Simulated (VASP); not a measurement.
## GaAs: shear stress against shear

GaAs (zinc blende, F-43m, 22.018 Å³/atom and stress up to 0.20 GPa in the relaxed cell, cube axes along x, y and z) under an engineering shear γ in the xy plane. LDA in VASP (plane waves, PAW), 480 eV, 10×10×10 Γ-centred mesh, Gaussian smearing 0.05 eV; ions are relaxed, or left where forces stay under 0.02 eV/Å, within the symmetry of each cell. Stress is positive for a compressed cell.

Here s stands for strain and y for shear stress.

| strain (%) | shear stress (GPa) |
|---|---|
| 0.00 | 0.00 |
| 0.50 | -0.30 |
| 1.00 | -0.59 |
| 1.50 | -0.88 |
| 3.00 | ? |

**Question.** Fit y against s with a straight line, and predict the withheld value at s = 3.00.

**Answer.** Means: s 0.75000, y -0.443. About the means, the sum of products is -0.73250 and the sum of squares of s is 1.2500; the slope is their ratio. Least squares gives y = -0.003 - 0.5860·s. Residuals (row less fit): 0.003, -0.004, -0.001, 0.002; standard error 0.004 (degrees of freedom: 2). The slope gives the elastic constant C44 = 58.6 ± 0.3 GPa (± standard error of the fit, which holds the terms cut off). At the withheld row, y = -0.003 - 0.5860 × 3.0 = -1.761 GPa. The calculation gives -1.76 GPa, which the fit meets to the printed digits. The row lies outside the fitted rows, so this is an extrapolation. The scatter of the fitted rows lies at the last printed digit.

Rows are the converged runs of the series near zero and its far end, less any whose ions stayed unrelaxed beside relaxed ones; series whose fitted rows scatter by over a few per cent of the range, as at a crossing or softening among them, aren't shown in this form. Most that stay on the fit to the last digits aren't either.
